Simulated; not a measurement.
Input:

```yaml
crystal:
  lattice:
    - [4.76050, 0.00000, 0.00000]
    - [2.38025, 4.12271, 0.00000]
    - [2.38025, -1.37424, 3.96213]
  atoms:
    - { symbol: Mg, position: [0.50221, 0.24890, 0.74669] }
    - { symbol: Mg, position: [0.49779, 0.75110, 0.25331] }
    - { symbol: Sn, position: [0.00000, 0.00000, 0.00000] }
```

No spin polarisation.

Method: PBE, scalar-relativistic without spin-orbit coupling. k-mesh 15×15×15 (Γ-centred); smearing 0.1 eV (Fermi–Dirac).

Task: Predict the band gap.

Result: Zero.

Task: What is the computed space group?

Result: R-3m (No. 166).

Task: What mean in-plane stress (compression positive) does the calculation give?

Result: +1.2 GPa.

The cells carry an imposed strain or load. No phonon test of stability was made. The cell was made from Mg$_{2}$Sn (space group Fm-3m, No. 225) by this change: biaxial strain −1.25 %, plane normal [111], relaxed out of plane.
